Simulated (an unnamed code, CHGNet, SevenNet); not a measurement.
## How the equilibrium lattice constant a of rock-salt LaN moves with the method

No measured value is used here.

| level (code) | value (Å) |
|---|---|
| CHGNet 0.3.0 (CHGNet) | 5.296 |
| CHGNet-r²SCAN (CHGNet) | 5.300 |
| SevenNet-0 (SevenNet) | 5.306 |
| PBE (unnamed code) | 5.311 |
| PBEsol (unnamed code) | 5.251 |
| r²SCAN (unnamed code) | 5.305 |

Cutoffs differ between the levels. The unnamed code's density-functional and Hartree–Fock values are scalar-relativistic unless marked +SOC, with PAW data made under PBE.

Machine-learned potentials (CHGNet 0.3.0, CHGNet-r²SCAN, SevenNet-0) are trained on DFT data, which may include these solids.

The unnamed code is a first-principles code.
